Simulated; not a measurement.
## A computed series for GaAs: response to strain

The reference is GaAs in the zinc blende structure (space group F-43m, No. 216; a = 5.6656 Å). Axes: x, y, z lie along the cube axes.

Strains are applied to the cell and any free atomic positions relax; under biaxial strain the out-of-plane vector relaxes too.

The values are results of r2SCAN/PAW, no SOC, earlier PAW set, not measurements.

Notes on the quantities. pressure: mean of the normal stresses, compression positive; electron mass: principal values.

```tsv
case	gap character	band gap	shortest interatomic distance	pressure	electron mass
base	direct at Γ	0.97 eV	2.453 Å	0.0 kbar	0.051 mₑ (at Γ)
biaxial strain −2.23 %, plane normal [001], relaxed out of plane	direct at Γ	1.08 eV	2.433 Å	20.2 kbar	0.058, 0.058, 0.064 mₑ (at Γ)
biaxial strain −0.84 %, plane normal [001], relaxed out of plane	direct at Γ	1.01 eV	2.445 Å	7.2 kbar	___
biaxial strain +0.44 %, plane normal [001], relaxed out of plane	direct at Γ	0.90 eV	2.457 Å	-3.6 kbar	0.049 mₑ (at Γ)
biaxial strain +0.99 %, plane normal [001], relaxed out of plane	direct at Γ	0.81 eV	2.463 Å	___	0.045, 0.048, 0.048 mₑ (at Γ)
biaxial strain +2.50 %, plane normal [001], relaxed out of plane	direct at Γ	0.57 eV	2.477 Å	-19.0 kbar	0.034, 0.043, 0.043 mₑ (at Γ)
biaxial strain +2.07 %, plane normal [110], relaxed out of plane	direct at Γ	0.56 eV	2.467 Å	-21.1 kbar	0.037, 0.038, 0.041 mₑ (at Γ)
uniaxial strain ε_xx = −5.52 %	indirect, Γ → Γ–M (80 % along)	1.09 eV	2.409 Å	46.1 kbar	0.21, 0.21, 0.87 mₑ (off the special points)
uniaxial strain ε_zz = +2.59 %	direct at Γ	0.71 eV	___	-17.5 kbar	0.040, 0.040, 0.045 mₑ (at Γ)
tensor shear ε_yz = −0.83 %	direct at Γ	0.90 eV	2.447 Å	0.1 kbar	0.050, 0.051, 0.052 mₑ (at Γ)
```

Q: Some entries are withheld; estimate them.

A: 
- biaxial strain −0.84 %, plane normal [001], relaxed out of plane, electron mass: 0.054, 0.054, 0.056 mₑ (at Γ)
- biaxial strain +0.99 %, plane normal [001], relaxed out of plane, pressure: -7.9 kbar
- uniaxial strain ε_zz = +2.59 %, shortest interatomic distance: 2.475 Å

A biaxial case was relaxed in a doubled cell and then solved in the primitive one. Effective masses come from finite differences of ±0.01 Å⁻¹. One number stands for values within 4 % of each other. No phonon test of stability was made. Labels are those of the standard path for the cell's own space group.
